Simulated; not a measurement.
O on the 1x1 (110) surface of NiAl (cut with top plane Al + Ni), one in a 1x1 cell, energies for each (11.8 Å²). Energies are against ½ O2(g), without zero-point or thermal terms; each row is named by its start.

Host crystal: NiAl, a metal or without a clear band gap (PBE).

Method: PBE (plane waves to 420 eV, PAW).

Slab: 9 atoms, 6.3 Å thick at the start under the adsorbate (thin: gaps and levels are the slab's own); k 10x8x1, smearing 0.1 eV, dipole-corrected; 4 atoms held, the rest relaxed; each run with such symmetry as its start has; spin where the adsorbate may keep a moment, no spin-orbit, no U, no dispersion correction.

A negative adsorption energy means that the adsorbate is more stable on the surface than in its reference. Heights count from the host atoms within 0.3 Å of the top one.

```tsv
starting site	E_ads (eV)	height (Å)	nearest host atom (Å)	bonded to	Δ work function (eV)	lateral drift (Å)	moment (μB)
top Al	?	1.53	Al 1.68	Al	?	0.0	0.2
top Ni	0.03	1.37	Ni 1.74	Ni	?	0.0	0.2
hollow Al-Al-Ni	-3.31	0.80	Al 1.79	2 Al + Ni	0.89	0.3	–
hollow Al-Ni-Ni	-2.08	1.06	Al 1.75	Al + 2 Ni	1.45	0.1	–
```

### Question
Fill in the missing entries.

### Answer

- top Al, E_ads (eV): -0.41
- top Al, Δ work function (eV): 3.64
- top Ni, Δ work function (eV): 2.17
